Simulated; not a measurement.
CdSe in the zinc blende type, held in plane at the (001) lattices named and relaxed along the normal. Left out are strains over 5 % and unequal in-plane strains.

Levels used, each named beside its values: PBE (plane waves to 420 eV, PAW); r2SCAN (plane waves to 500 eV, PAW); PBE with spin-orbit coupling (plane waves to 420 eV, PAW); HSE06 (plane waves to 420 eV, PAW); HSE06 with spin-orbit coupling (plane waves to 420 eV, PAW). Geometries and values that name no level are of the first. Values not marked SOC have no spin–orbit coupling. HSE06 ran on meshes of its own (5×5×3, 4×4×3, 4×4×4); its edges and gaps are taken over the mesh and over extra points off it, mostly where PBE has its edges.

```tsv
in-plane lattice of	in-plane strain (%)	strain along the normal (%)
InP -1 %	-4.760	6.32
CdS	-4.360	withheld
InP	-3.800	5.07
CdS +1 %	-3.400	4.55
MgSe	-3.240	4.34
CdSe -3 %	-2.990	4.01
CdSe -2 %	-1.990	2.71
CdSe -1 %	-0.9900	1.34
GaSb	0.4200	-0.58
CdSe +1 %	1.010	-1.39
HgSe	1.060	-1.47
CdSe +2 %	2.010	-2.84
CdSe +3 %	3.010	-4.29
CdTe -3 %	3.610	-5.17
CdTe -2 %	4.680	-6.78
```

Question: Fit y = a + b x to the rows shown by least squares, with x the second column and y the third, and predict the withheld row.

Answer: The fit gives a = -0.114 and b = -1.38, with a root-mean-square miss of 0.095 on the rows shown. At x = -4.360 it predicts 5.90; the run gives 5.79, a miss of +0.11.
